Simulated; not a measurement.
A self-consistent single point of AgH6CSN3 (C2/c, 48 atoms in the cell) with the unnamed code

Method: r2SCAN, default PAW files made with PBE (plane waves; the unnamed code).

This input was run:

Unnamed-code input:
```yaml
crystal:
  lattice:
    - [6.312464, -3.537525, 0.000000]
    - [6.312464, 3.537525, 0.000000]
    - [-1.872595, 0.000000, 11.909185]
  atoms:
    - { symbol: Ag, position: [0.047090, 0.073150, 0.149900] }
    - { symbol: Ag, position: [0.926850, 0.952910, 0.350100] }
    - { symbol: Ag, position: [0.952910, 0.926850, 0.850100] }
    - { symbol: Ag, position: [0.073150, 0.047090, 0.649900] }
    - { symbol: S, position: [0.759570, 0.975750, 0.107150] }
    - { symbol: S, position: [0.024250, 0.240430, 0.392850] }
    - { symbol: S, position: [0.240430, 0.024250, 0.892850] }
    - { symbol: S, position: [0.975750, 0.759570, 0.607150] }
    - { symbol: N, position: [0.389370, 0.385770, 0.101390] }
    - { symbol: N, position: [0.614230, 0.610630, 0.398610] }
    - { symbol: N, position: [0.610630, 0.614230, 0.898610] }
    - { symbol: N, position: [0.385770, 0.389370, 0.601390] }
    - { symbol: N, position: [0.936740, 0.410940, 0.112050] }
    - { symbol: N, position: [0.589060, 0.063260, 0.387950] }
    - { symbol: N, position: [0.063260, 0.589060, 0.887950] }
    - { symbol: N, position: [0.410940, 0.936740, 0.612050] }
    - { symbol: N, position: [0.392140, 0.810740, 0.166300] }
    - { symbol: N, position: [0.189260, 0.607860, 0.333700] }
    - { symbol: N, position: [0.607860, 0.189260, 0.833700] }
    - { symbol: N, position: [0.810740, 0.392140, 0.666300] }
    - { symbol: C, position: [0.543840, 0.218040, 0.104570] }
    - { symbol: C, position: [0.781960, 0.456160, 0.395430] }
    - { symbol: C, position: [0.456160, 0.781960, 0.895430] }
    - { symbol: C, position: [0.218040, 0.543840, 0.604570] }
    - { symbol: H, position: [0.872000, 0.502000, 0.169000] }
    - { symbol: H, position: [0.498000, 0.128000, 0.331000] }
    - { symbol: H, position: [0.128000, 0.498000, 0.831000] }
    - { symbol: H, position: [0.502000, 0.872000, 0.669000] }
    - { symbol: H, position: [0.047000, 0.409000, 0.101000] }
    - { symbol: H, position: [0.591000, 0.953000, 0.399000] }
    - { symbol: H, position: [0.953000, 0.591000, 0.899000] }
    - { symbol: H, position: [0.409000, 0.047000, 0.601000] }
    - { symbol: H, position: [0.839000, 0.461000, 0.055000] }
    - { symbol: H, position: [0.539000, 0.161000, 0.445000] }
    - { symbol: H, position: [0.161000, 0.539000, 0.945000] }
    - { symbol: H, position: [0.461000, 0.839000, 0.555000] }
    - { symbol: H, position: [0.480000, 0.836000, 0.140000] }
    - { symbol: H, position: [0.164000, 0.520000, 0.360000] }
    - { symbol: H, position: [0.520000, 0.164000, 0.860000] }
    - { symbol: H, position: [0.836000, 0.480000, 0.640000] }
    - { symbol: H, position: [0.441000, 0.779000, 0.231000] }
    - { symbol: H, position: [0.221000, 0.559000, 0.269000] }
    - { symbol: H, position: [0.559000, 0.221000, 0.769000] }
    - { symbol: H, position: [0.779000, 0.441000, 0.731000] }
    - { symbol: H, position: [0.405000, 0.695000, 0.125000] }
    - { symbol: H, position: [0.305000, 0.595000, 0.375000] }
    - { symbol: H, position: [0.595000, 0.305000, 0.875000] }
    - { symbol: H, position: [0.695000, 0.405000, 0.625000] }
basis:
  ecutwfc: 500.0
kpoints:
  mp_grid: { grid: [3, 3, 2] }
hamiltonian:
  xc: r2scan
  pseudopotentials: { kind: paw }
scf:
  occupations: { method: fermi_dirac, width: 0.1 }
output:
  forces: true
  eigenvalues: true
  stress: true
```

The program printed (abridged):

```
WARN dft: RAYON_NUM_THREADS=1 ignored (pool sized by the plan → 1); use --threads N
Pseudopotentials: kind: paw
Pseudopotential: Ag, paw, valence charge 19
Pseudopotential: S, paw, valence charge 6
Pseudopotential: N, paw, valence charge 5
Pseudopotential: C, paw, valence charge 4
Pseudopotential: H, paw, valence charge 1
Crystal: 48 atoms, lattice volume = 531.876 Å³
Basis set: ecut = 500 eV, 13487 PW (Γ), exchange–correlation on 216×216×360 points (64 copies of the dense FFT grid, shifted against one another)
Bands: 148, of which v1, the nominal top of the filled ones, is band 100 counted from 1 (99 counted from 0)
Symmetry: 4 space group operations
Space group: C2/c (ITA 15), of the structure as read, at distance tolerance 8.1e-5 Å
k-points: 8 of 18
PAW frozen core: Ag, regenerated for the run's functional
PAW frozen core: S, regenerated for the run's functional
PAW frozen core: N, regenerated for the run's functional
PAW frozen core: C, regenerated for the run's functional
Initial density: superposition of atomic densities (neutral atoms: chi_scale 0, normalization atom), corrected by the library's trained network
Initial wavefunctions: pseudopotential atomic-orbital guess
Eigensolver: davidson
Functional: x = r2scan, c = r2scan; τ floored in thin density (d = 2e-4 eV/Å³)
SCF iter   1: F=—  HF=-40035.922673 eV  |F-HF|=—  |Δ(HF+E_count)|=         —  Δρ=8.62e-3  dr2=4.57e-1  dr2_τ=6.54e0  ethr=1.77e-3  ⟨swp⟩=5.9  Hψ=5262  notcnv=0  defer=167
all-band conjugate gradients solve this SCF's bands
preconditioner: auto → Resta (q_TF=auto, 2.318 Å⁻¹)
SCF iter   2: F=—  HF=-40034.256684 eV  |F-HF|=—  |Δ(HF+E_count)|=    1.67e0  Δρ=4.54e-3  dr2=5.51e-2  dr2_τ=1.69e-2  ethr=2.28e-4  ⟨swp⟩=2.0  Hψ=2110  notcnv=0  defer=314
SCF iter   3: F=—  HF=-40034.233197 eV  |F-HF|=—  |Δ(HF+E_count)|=   2.35e-2  Δρ=2.07e-3  dr2=1.51e-2  dr2_τ=1.66e-3  ethr=2.75e-5  ⟨swp⟩=2.0  Hψ=1451  notcnv=0  defer=314
SCF iter   4: F=—  HF=-40034.217914 eV  |F-HF|=—  |Δ(HF+E_count)|=   1.53e-2  Δρ=5.56e-4  dr2=1.76e-3  dr2_τ=2.43e-4  ethr=7.57e-6  ⟨swp⟩=2.5  Hψ=1425  notcnv=0  defer=314
SCF iter   5: F=—  HF=-40034.218008 eV  |F-HF|=—  |Δ(HF+E_count)|=   9.46e-5  Δρ=1.97e-4  dr2=2.74e-4  dr2_τ=1.86e-5  ethr=8.78e-7  ⟨swp⟩=2.0  Hψ=1478  notcnv=0  defer=314
SCF iter   6: F=—  HF=-40034.218100 eV  |F-HF|=—  |Δ(HF+E_count)|=   9.15e-5  Δρ=5.71e-5  dr2=3.14e-5  dr2_τ=1.49e-6  ethr=1.37e-7  ⟨swp⟩=2.0  Hψ=1248  notcnv=0  defer=314
SCF iter   7: F=—  HF=-40034.218198 eV  |F-HF|=—  |Δ(HF+E_count)|=   9.80e-5  Δρ=1.71e-5  dr2=2.05e-6  dr2_τ=1.70e-7  ethr=1.57e-8  ⟨swp⟩=2.0  Hψ=1618  notcnv=0  defer=314
SCF iter   8: F=—  HF=-40034.218199 eV  |F-HF|=—  |Δ(HF+E_count)|=   9.06e-7  Δρ=5.53e-6  dr2=1.59e-7  dr2_τ=2.71e-8  ethr=1.02e-9  ⟨swp⟩=2.0  Hψ=1546  notcnv=0  defer=314
SCF iter   9: F=-40034.218199 eV  HF=-40034.218199 eV  |F-HF|=5.93e-9  |Δ(HF+E_count)|=   5.83e-8  Δρ=1.22e-6  dr2=8.20e-9  dr2_τ=9.17e-10  ethr=5.00e-11  ⟨swp⟩=13.8  Hψ=7440  notcnv=0
SCF 1 converged in 9 iterations: F = -40034.218199 eV  dr2 = 8.20e-9
SCF converged after 9 iterations
Free energy (F): -40034.218199 eV
Harris-Foulkes:  -40034.218199 eV  (|F-HF|=5.93e-9)
Internal energy: -40034.218199 eV  (E = F + TS)
E sigma→0 (E₀):  -40034.218199 eV
Entropy (-TS):   -0.000000 eV (-0.000 meV/atom)
Fermi energy:    4.477030 eV
--- Per-component energies (eV) ---
  E_band       = -2720.543682
  E_kinetic    = 4945.531259
  E_local      = -23230.688850  (includes V_loc(G=0)·N_el)
  E_nonlocal   = 1201.029940
  E_hartree    = 9632.812303
  E_xc         = -2208.795551
  E_vxc        = -3038.241338  (∫ρ·V_xc dr)
  E_paw        = -20131.742690  (= ΣΔE_a)
  E_vpaw       = -2061.748468  (= ΣTr[D̂ρ^β])
  E_aug_tail   = -0.015283  (compensation charges beyond the density's cutoff)
  E_vtau       = 197.962632  (kinetic-family band-sum trace: ∫τ·v_τ [+ j·A + Jᵃ·Aᵃ] dr)
  E_ewald      = -10239.419146
  E_core_change = -2.930180  (= ΣΔE_core)
  E_smearing   = -0.000000  (= −TS)
  E_closure    = 0.000000  (closes the sum)
  Σ components = -40034.218199   (vs F -40034.218199, Δ=0.00e0)
--- Forces (eV/Å), atoms counted from 1 ---
  atom   1  Ag    -0.27587589    -0.00294617     0.01996171
  atom   2  Ag     0.27587589    -0.00294617    -0.01996171
  atom   3  Ag     0.27587589     0.00294617    -0.01996171
  atom   4  Ag    -0.27587589     0.00294617     0.01996171
  atom   5  S     -0.20578397    -0.59996823    -0.00816173
  atom   6  S      0.20578397    -0.59996823     0.00816173
   [... 37 lines left out ...]
  atom  44  H     -0.82924986     5.17454050    15.13665790
  atom  45  H     -6.37670335    -4.28403847    -4.76767315
  atom  46  H      6.37670335    -4.28403847     4.76767315
  atom  47  H      6.37670335     4.28403847     4.76767315
  atom  48  H     -6.37670335     4.28403847    -4.76767315
  max |Σ_I F_I| component: 1.78e-15 eV/Å
--- Stress (GPa, compression-positive) ---
       28.152044      -0.000000      -0.816628
       -0.000000      23.542448       0.000000
       -0.816615       0.000000      31.683296
  P = ⅓ Tr σ = 27.7926 GPa (277.926 kbar)
  The stress holds the Pulay correction. Without it, at fixed plane waves, as pw.x and ABINIT print it: P = 27.6849 GPa
--- Band table (eV; the first three rows and the last of 8) ---
  k-point 0: bands = ["-89.5164", "-89.5163", "-89.5150", "-89.5150", "-52.2031", "-52.2026", "-52.2025", "-52.2023", "-52.1961", "-52.1947", "-52.1757", "-52.1750", "-52.1454", "-52.1453", "-52.1417", "-52.1416", "-17.6594", "-17.6302", "-17.5625", [...]
  k-point 1: bands = ["-89.5163", "-89.5163", "-89.5150", "-89.5150", "-52.2028", "-52.2028", "-52.2025", "-52.2025", "-52.1954", "-52.1954", "-52.1753", "-52.1753", "-52.1453", "-52.1453", "-52.1416", "-52.1416", "-17.6460", "-17.6460", "-17.5580", [...]
  k-point 2: bands = ["-89.5164", "-89.5163", "-89.5150", "-89.5150", "-52.2031", "-52.2026", "-52.2025", "-52.2023", "-52.1961", "-52.1947", "-52.1757", "-52.1750", "-52.1454", "-52.1453", "-52.1417", "-52.1416", "-17.6397", "-17.6191", "-17.5645", [...]
  k-point 7: bands = ["-89.5163", "-89.5163", "-89.5150", "-89.5150", "-52.2028", "-52.2028", "-52.2025", "-52.2025", "-52.1954", "-52.1954", "-52.1753", "-52.1753", "-52.1453", "-52.1453", "-52.1416", "-52.1416", "-17.6170", "-17.6170", "-17.5763", [...]
```

The run converged in 9 iterations.

The starting cell comes from a database of published, mostly measured structures (it also holds non-ambient and calculated ones), without a prior relaxation at this level. Its lattice was rescaled by a random factor within 2.5 % of one. The N–H bonds are too short, as is usual for hydrogen positions from X-ray diffraction, so forces reach about 16 eV/Å and push the H atoms away from N. These compressed bonds also make up most of the pressure of about 28 GPa, which therefore doesn't tell how far the cell is from its equilibrium volume. The unnamed code's pressure includes its estimate of the finite-basis (Pulay) stress.

Cost on one core of a shared machine: roughly 90 s.
